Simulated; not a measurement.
# hcp Ti (0 0 1) on ZnSnO3 (0 0 1) (film strained to the substrate, started from cuts of the bulks and a machine-learned relaxation)

A periodic stack without vacuum, hcp Ti (0 0 1) on ZnSnO3 (0 0 1) (film strained to the substrate, started from cuts of the bulks and a machine-learned relaxation): substrate slab Zn6Sn6O18, film Ti12, surface cells [[1, 0], [0, 1]] and [[1, 2], [-2, -1]], film strained by +5.0 and +5.0 %, outermost planes O/Sn and Ti/Ti as cut, which need not be the usual terminations and can put a slab off its formula.

The start was prepared with a machine-learned potential, and the result is one local minimum, with the in-plane cell held and forces under 0.04 eV/Å; the film can end far from its bulk form. Here the two sides have mixed, so the gaps between outermost planes are negative: at one interface three O atoms of the oxide lie between the outermost and the second Ti plane, and at the other an Sn atom lies deeper in the film than the lowest Ti atom.

The numbers are results of PBE (plane waves to 420 eV, PAW), not measurements. No spin–orbit coupling; the runs are not spin-polarised. Its k-point mesh 6×6×1, Fermi–Dirac width 0.05 eV.

```
Item                                                                                         Result
--------------------------------------------------------------------------------  -----------------
interface area                                                                              24.7 Å²
period                                                                                      24.23 Å
gaps between the outermost planes at the two interfaces                           -0.58 and -1.17 Å
O–Ti contacts across the interfaces within 1.22 times the sum of covalent radii     22, mean 2.09 Å
Sn–Ti contacts across the interfaces within 1.22 times the sum of covalent radii    13, mean 3.06 Å
Ti–Zn contacts across the interfaces within 1.22 times the sum of covalent radii     4, mean 2.82 Å
```

```xyz
42
Lattice="5.3396 -0.0019 0.1613 -2.6736 4.6242 0.0914 3.1527 1.2128 24.3984" Properties=species:S:1:pos:R:3 pbc="T T T"
Zn     2.4725     4.4760     3.8844
Zn     2.5458     1.4582     1.6932
Sn     3.5655     5.1897    16.9159
Sn    -0.1526     2.9981     1.9804
O      1.6299     2.7869     3.1457
O      1.7445    -0.0131     3.0558
O      4.0948     1.4731     3.2019
O     -1.6833     3.1144    -1.5213
O      0.9090     4.6331    -1.4729
O      0.8525     1.7062    -1.5624
Zn     2.3837     1.2437     8.5997
Zn    -0.2906     2.8354     6.1791
Sn     2.4381     1.3620     4.6042
Sn     2.3626     4.3692     7.0375
O     -1.2023     4.2199     7.8955
O      4.2964     1.4082     7.9599
O      1.3121     2.8284     7.9678
O      0.7785     4.4486     5.6231
O      0.5671     1.1648     5.4356
O      3.1712     3.0001     5.6097
Zn     0.4840     4.2678    13.6312
Zn     2.1246     4.3400    10.8688
Sn    -0.3839     2.8229     9.2751
Sn     2.1234     1.4779    11.8272
O      5.2605     3.0132    15.2717
O      1.8149     3.3996    12.5950
O      0.8493     5.3225    15.3284
O      0.4533     1.3957    10.5482
O      3.0901     2.6360    10.3337
O      0.2644     4.5138    10.2097
Ti     4.2038     3.7492    19.1578
Ti     1.2558     6.7981    16.3246
Ti     6.3413     3.7614    16.7528
Ti     2.4956     1.6715    18.7689
Ti     6.7887     4.0446    19.5910
Ti     2.5575     6.2162    19.3593
Ti     3.1760     4.4516    21.6462
Ti     5.9244     5.9573    21.7376
Ti     5.8516     2.8223    21.8223
Ti     7.5839     2.6731    24.0859
Ti     4.9942     4.3674    24.0431
Ti     2.1903     5.9335    23.9695
```
